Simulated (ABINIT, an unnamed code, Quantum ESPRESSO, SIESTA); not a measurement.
# Code comparison for SrAlGeH (P3m1, 4 atoms in the cell)

Self-consistent single point.

```
CELL_PARAMETERS angstrom
      4.26579     0.00000     0.00000
     -2.13289     3.69428     0.00000
      0.00000     0.00000     4.96727
ATOMIC_POSITIONS crystal
  Sr 0.33333 0.66667 0.00460
  Al 0.00000 0.00000 0.45805
  Ge 0.66667 0.33333 0.56130
  H  0.00000 0.00000 0.10525
```

Shared settings, as the unnamed code writes them: kpoints.mp_grid.grid = 5 5 4; magnetization.spin_orbit = true; scf.occupations.method = fermi_dirac; scf.occupations.width = 0.01 eV. Potentials and cutoffs stand in the table.

```csv
code,model,pressure (GPa),largest force (eV/Å),gap on the mesh (eV),cutoff
SIESTA,"GGA PBEsol with spin-orbit coupling, numerical atomic orbitals DZP, PseudoDojo PBEsol fully relativistic norm-conserving potentials (rewritten from UPF to PSML)",–,0.172,0.942,grid 400 Ry
ABINIT,"PBEsol, spin-orbit coupling, PAW (JTH v2.0 PBE PAW, files made for PBE)",-1.91,0.094,0.696,60 Ry
unnamed code,"PBEsol with spin-orbit coupling, PAW files made with PBE",-1.98,0.082,0.691,default
Quantum ESPRESSO,"PBEsol, spin-orbit coupling, PseudoDojo fully relativistic norm-conserving (PBESOL) pseudopotentials",-1.92,0.084,0.684,80 Ry
```

Size of the force on each atom (eV/Å): Sizes of forces hide their directions.

| code | Sr1 | Al2 | Ge3 | H4 |
|---|---|---|---|---|
| SIESTA | 0.039 | 0.103 | 0.172 | 0.033 |
| ABINIT | 0.059 | 0.094 | 0.003 | 0.038 |
| unnamed code | 0.057 | 0.082 | 0.003 | 0.022 |
| Quantum ESPRESSO | 0.058 | 0.084 | 0.001 | 0.025 |

A dash marks a value that a program does not give, or that is left out as unsure.

Gaps are read on the mesh.

The spread over the programs that give each value: pressure within 0.07 GPa; largest force within 0.090 eV/Å; gap on the mesh within 0.258 eV.

SIESTA uses small atom-centred bases, whose incompleteness enters pressures, forces and empty levels differently from a plane-wave cutoff. The unnamed code's pressure is given at a fixed set of plane waves, as the other plane-wave codes print theirs; with its correction for the finite basis it is -1.94 GPa. In the gap, SIESTA (by 0.250) lies more than 0.12 eV from the median of the plane-wave programs. In the force vectors, SIESTA (by 0.171) lies more than 0.08 eV/Å from the median of the plane-wave programs.

The starting cell comes from a database of computed structures (which also holds hypothetical and non-ambient phases and stackings), without a prior relaxation at this level.

Keys are those of the unnamed code.
